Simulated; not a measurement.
Substrate model: alpha-Al2O3(0001), fully hydroxylated, (sqrt3 x sqrt3)R30 cell, 3 oxygen layers, lowest OH layer fixed; cell 8.3 x 8.3 Å at 120°; about 4 Å thick over the host's atoms, 18 atoms held. The numbers are results of PBE-D3(BJ) (plane waves to 420 eV, PAW), not measurements. Sampling: 1x1x1 k points. The slab states were run without spin polarisation. Results hold for this slab, coverage and mesh. All energies are electronic energies at 0 K, without vibrations. Each state was relaxed from one prepared geometry.

One TMA a cell is brought to alpha-Al2O3(0001). Relaxed result near the molecule:

```csv
atom,x (Å),y (Å),z (Å)
O(0),-6.454,5.475,6.163
O(1),-1.727,2.835,6.134
O(2),-4.110,7.022,6.145
O(3),-3.983,4.389,6.575
O(5),-8.765,4.176,6.172
O(7),-4.046,1.307,6.156
O(8),-6.442,2.837,6.114
H(48),-6.389,5.305,7.116
H(49),-0.750,2.779,6.180
H(50),-3.145,7.113,6.251
H(51),-3.234,4.978,6.827
H(52),-5.902,0.201,7.022
H(53),-8.573,4.336,7.106
H(54),-1.385,4.749,6.965
H(55),-4.560,2.133,6.156
H(56),-6.414,2.966,7.084
Al(a0),-4.418,4.071,8.519
C(a1),-2.817,3.110,9.174
H(a2),-2.736,2.113,8.717
H(a3),-1.859,3.621,8.993
H(a4),-2.887,2.968,10.264
C(a5),-4.674,5.945,9.141
H(a6),-3.818,6.600,8.920
H(a7),-5.560,6.475,8.756
H(a8),-4.786,5.926,10.237
C(a9),-6.098,3.030,8.956
H(a10),-7.114,3.426,8.780
H(a11),-6.122,1.947,8.760
H(a12),-5.988,3.108,10.054
```

Problem. What is the adsorption energy against the free TMA and the slab before, and how much of it is dispersion?

Solution. -0.81 eV (negative: bound); the D3 term gives -0.71 eV of it. Bonds to the surface: O(3)-Al(a0) 2.02 Å.

Here TMA is trimethylaluminium monomer, Al(CH3)3.
